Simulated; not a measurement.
## ZnO, response to strain

Start from ZnO in the wurtzite structure (space group P6_3mc, No. 186).

```yaml
crystal:
  lattice:
    - [3.27960, 0.00000, 0.00000]
    - [-1.63980, 2.84021, 0.00000]
    - [0.00000, 0.00000, 5.29330]
  atoms:
    - { symbol: Zn, position: [0.66667, 0.33333, 0.00215] }
    - { symbol: Zn, position: [0.33333, 0.66667, 0.50215] }
    - { symbol: O, position: [0.66667, 0.33333, 0.62305] }
    - { symbol: O, position: [0.33333, 0.66667, 0.12305] }
```

Cartesian axes are those of the cell as printed.

Strains are applied to the cell and any free atomic positions relax; under biaxial strain the out-of-plane vector relaxes too; under stress the whole cell relaxes.

Computed with PBE/PAW, spin-orbit coupling left out.

Notes on the quantities. pressure: mean of the normal stresses, compression positive.

```json
[
 {"case": "base", "width of the top valence band": "1.71 eV", "shortest interatomic distance": "3.777 bohr", "pressure": "0.00 GPa", "electron mass": "0.14 mₑ (at Γ)"},
 {"case": "biaxial strain +2.57 %, plane normal [001], relaxed out of plane", "width of the top valence band": "?", "shortest interatomic distance": "?", "pressure": "?", "electron mass": "0.14 mₑ out of plane, 0.13 mₑ in plane (at Γ)"},
 {"case": "biaxial strain +3.58 %, plane normal [001], relaxed out of plane", "width of the top valence band": "1.61 eV", "shortest interatomic distance": "3.824 bohr", "pressure": "-4.54 GPa", "electron mass": "0.14 mₑ out of plane, 0.13 mₑ in plane (at Γ)"},
 {"case": "isotropic strain −1.02 %", "width of the top valence band": "1.78 eV", "shortest interatomic distance": "3.738 bohr", "pressure": "4.24 GPa", "electron mass": "0.14 mₑ (at Γ)"},
 {"case": "isotropic strain −0.28 %", "width of the top valence band": "1.73 eV", "shortest interatomic distance": "3.766 bohr", "pressure": "1.11 GPa", "electron mass": "0.14 mₑ (at Γ)"},
 {"case": "isotropic strain +1.20 %", "width of the top valence band": "1.63 eV", "shortest interatomic distance": "3.822 bohr", "pressure": "-4.26 GPa", "electron mass": "0.13 mₑ (at Γ)"},
 {"case": "uniaxial strain ε_zz = +0.31 %", "width of the top valence band": "1.71 eV", "shortest interatomic distance": "3.781 bohr", "pressure": "-0.39 GPa", "electron mass": "0.14 mₑ (at Γ)"},
 {"case": "uniaxial stress, 8 GPa tension along x", "width of the top valence band": "–", "shortest interatomic distance": "3.798 bohr", "pressure": "–", "electron mass": "0.12 mₑ along y, 0.13 mₑ across (at Γ)"},
 {"case": "uniaxial stress, 0.5 GPa compression along z", "width of the top valence band": "1.70 eV", "shortest interatomic distance": "3.776 bohr", "pressure": "–", "electron mass": "0.14 mₑ (at Γ)"},
 {"case": "tensor shear ε_xz = +1.96 %", "width of the top valence band": "–", "shortest interatomic distance": "3.774 bohr", "pressure": "-0.04 GPa", "electron mass": "–"}
]
```

Question: Complete the table.

Answer: 
- biaxial strain +2.57 %, plane normal [001], relaxed out of plane, width of the top valence band: 1.65 eV
- biaxial strain +2.57 %, plane normal [001], relaxed out of plane, shortest interatomic distance: 3.817 bohr
- biaxial strain +2.57 %, plane normal [001], relaxed out of plane, pressure: -3.38 GPa

The levels and masses belong to the bands next to the band gap. Masses are band curvatures over ±0.01 Å⁻¹ around the edge. Beyond what the load breaks, stability against distortions was not tested.
